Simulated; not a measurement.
**The (0001) surface of WC-type WN in its 1x1 cell (cut with top plane W, bottom plane W), outermost plane spacing 1.45 Å in the ideal cut (one of several cuts of this face), with 1 W a cell over the bulk's ratio**

Method: PBE (plane waves to 420 eV, PAW).

Model: 9-atom slab, N4W5, 11.6 Å thick at the start, 15x15x1 mesh, Fermi-Dirac 0.1 eV, dipole correction, all atoms relaxed; symmetry of the start imposed; no spin, no spin-orbit, no U.

| Quantity | Result |
|---|---|
| work function of the top face | 5.12 eV |
| energy released by relaxation | 0.044 eV |
| cost | very roughly 3 core-minutes |
